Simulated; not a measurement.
Unnamed-code run on ScAg₂ (I4mm, 3 atoms in the cell): self-consistent single point.

Method of the run: PBEsol, default PAW files made with PBE (plane waves; the unnamed code).

```xyz
3
Lattice="-1.7744 1.7744 4.4766 1.7744 -1.7744 4.4766 1.7744 1.7744 -4.4766" Properties=species:S:1:pos:R:3 pbc="T T T"
Sc     0.0000     0.0000     0.0500
Ag     0.0000     0.0000     5.9686
Ag     0.0000     0.0000     2.9846
```

Reference input (self-consistent single point, DFT, PBEsol, plane waves, default PAW files made with PBE): basis.ecutwfc = 420 eV; kpoints.mp_grid.grid = 13 13 13; hamiltonian.xc = pbesol; hamiltonian.pseudopotentials = {kind: paw} (the program's default PAW files); scf.occupations.method = fermi_dirac; scf.occupations.width = 0.1 eV. This run's input differs from it in these lines:

Unnamed-code input:
```diff
@@ -13,3 +13,3 @@
 kpoints:
-  mp_grid: { grid: [13, 13, 13] }
+  mp_grid: { grid: [20, 20, 20] }
 hamiltonian:
@@ -18,3 +18,3 @@
 scf:
-  occupations: { method: fermi_dirac, width: 0.1 eV }
+  occupations: { method: tetrahedron }
 output:
```

Log, with long lists cut:

```
SCF iter   1: F=—  HF=-17156.859668 eV  |F-HF|=—  |Δ(HF+E_count)|=         —  Δρ=8.75e-3  dr2=4.10e-2  ethr=1.77e-3  ⟨swp⟩=4.6  Hψ=63659  notcnv=0
all-band conjugate gradients solve this SCF's bands
preconditioner: auto → Kerker (q_TF=auto, 2.665 Å⁻¹)
SCF iter   2: F=—  HF=-17156.848930 eV  |F-HF|=—  |Δ(HF+E_count)|=   1.07e-2  Δρ=2.76e-3  dr2=4.65e-3  ethr=8.36e-5  ⟨swp⟩=2.1  Hψ=34822  notcnv=0  defer=650
SCF iter   3: F=—  HF=-17156.847666 eV  |F-HF|=—  |Δ(HF+E_count)|=   1.26e-3  Δρ=9.78e-4  dr2=4.35e-4  ethr=9.50e-6  ⟨swp⟩=2.1  Hψ=31530  notcnv=0  defer=650
   [... lines left out ...]
SCF iter   6: F=—  HF=-17156.847595 eV  |F-HF|=—  |Δ(HF+E_count)|=   1.14e-6  Δρ=1.47e-5  dr2=1.73e-7  ethr=5.18e-9  ⟨swp⟩=2.0  Hψ=28852  notcnv=0  defer=650
SCF iter   7: F=-17156.847595 eV  HF=-17156.847595 eV  |F-HF|=7.91e-9  |Δ(HF+E_count)|=   4.26e-8  Δρ=4.44e-6  dr2=1.18e-8  ethr=2.04e-10  ⟨swp⟩=6.0  Hψ=68339  notcnv=0
the band table was not solved further: it holds the bands as the self-consistency loop left them (on a frozen-density pass, as that pass's own solve left …
SCF 1 converged in 7 iterations: F = -17156.847595 eV  dr2 = 1.18e-8
Stability not checked (fill_not_monotonic)
Free energy (F): -17156.847595 eV
Internal energy: -17156.847595 eV  (E = F + TS)
E sigma→0 (E₀):  -17156.847595 eV
Fermi energy:    14.705988 eV
--- Forces (eV/Å), atoms counted from 1 ---
  atom   1  Sc     0.00000000     0.00000000    -0.27424420
  atom   2  Ag    -0.00000000     0.00000000     0.13626941
  atom   3  Ag     0.00000000     0.00000000     0.13795894
--- Stress (GPa, compression-positive) ---
       -3.757386       0.000000      -0.000000
        0.000000      -3.757386       0.000000
       -0.000000       0.000000      -4.399180
  P = ⅓ Tr σ = -3.9713 GPa (-39.713 kbar)
  The stress holds the Pulay correction. Without it, at fixed plane waves, as pw.x and ABINIT print it: P = -4.0019 GPa
```

The run converged in 7 iterations. Against the reference run the free energy goes up by 6.8 meV/atom, the pressure hardly changes (-3.89 to -3.97 GPa) and the largest force stays at 0.274 eV/Å. The rise in free energy comes from the smearing's entropy term (-TS), which the tetrahedron method lacks: the energies extrapolated to zero smearing (E₀) agree to within 1 meV/atom. In a metal, forces and stress from the tetrahedron method need not agree fully with its energy.

The starting cell comes from a database of computed structures (which also holds hypothetical and non-ambient phases and stackings), without a prior relaxation at this level. Its lattice was rescaled by up to half a per cent. One atom was moved a little off its site on purpose. With a pressure of about -4 GPa the cell is away from its equilibrium volume at this level. The unnamed code's pressure includes its estimate of the finite-basis (Pulay) stress.

Cost on one core of a shared machine: roughly 70 s.
